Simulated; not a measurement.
```
CELL_PARAMETERS angstrom
      6.00000     0.00000     0.00000
      0.00000     6.00000     0.00000
      0.00000     0.00000    45.92026
ATOMIC_POSITIONS crystal
  Cs 0.00000 0.00000 0.99975
  Cl 0.50000 0.50000 0.99788
  Pb 0.50000 0.50000 0.05939
  Cl 0.50000 0.00000 0.05992
  Cl 0.00000 0.50000 0.05992
  Cs 0.00000 0.00000 0.12131
  Cl 0.50000 0.50000 0.12098
  Pb 0.50000 0.50000 0.18256
  Cl 0.50000 0.00000 0.18271
  Cl 0.00000 0.50000 0.18271
  Cs 0.00000 0.00000 0.24422
  Cl 0.50000 0.50000 0.24412
  Pb 0.50000 0.50000 0.30571
  Cl 0.50000 0.00000 0.30575
  Cl 0.00000 0.50000 0.30575
  Cs 0.00000 0.00000 0.36729
  Cl 0.50000 0.50000 0.36728
  Pb 0.50000 0.50000 0.42885
  Cl 0.50000 0.00000 0.42882
  Cl 0.00000 0.50000 0.42882
  Cs 0.00000 0.00000 0.49036
  Cl 0.50000 0.50000 0.49043
  Pb 0.50000 0.50000 0.55196
  Cl 0.50000 0.00000 0.55186
  Cl 0.00000 0.50000 0.55186
  Cs 0.00000 0.00000 0.61344
  Cl 0.50000 0.50000 0.61356
  Pb 0.50000 0.50000 0.67489
  Cl 0.50000 0.00000 0.67453
  Cl 0.00000 0.50000 0.67453
  Cs 0.00000 0.00000 0.73780
  Br 0.50000 0.50000 0.73972
  Pb 0.50000 0.50000 0.80504
  Br 0.50000 0.00000 0.80440
  Br 0.00000 0.50000 0.80440
  Cs 0.00000 0.00000 0.87012
  Br 0.50000 0.50000 0.87031
  Pb 0.50000 0.50000 0.93580
  Br 0.50000 0.00000 0.93613
  Br 0.00000 0.50000 0.93613
```

Level of theory: PBE (plane waves to 420 eV, PAW). Scalar-relativistic, without spin–orbit coupling; in lead halide perovskites it strongly lowers the conduction band edge (Pb 6p), so the gap with it would be much smaller. Its k-point mesh 4×4×1, Fermi–Dirac width 0.01 eV.

Task: This cell holds two materials in layers. Name them, and give its gap.

Result: A (001) superlattice of 6 unit cells of CsPbCl3 and 2 of CsPbBr3 (both in the cubic perovskite type), in-plane lattice that of CsPbBr3; the cell holds Cs8Cl18Pb8Br6 (CsPbCl3 and CsPbBr3 held in this type, which need not be the stable form; untilted, as the cell's symmetry holds it, where a distortion can lie lower).
strain of bulk CsPbCl3 held on this lattice, in plane and along the normal: +4.65 %, then -1.31 %
PBE gap of the superlattice over the mesh and listed points off it: 1.97 eV
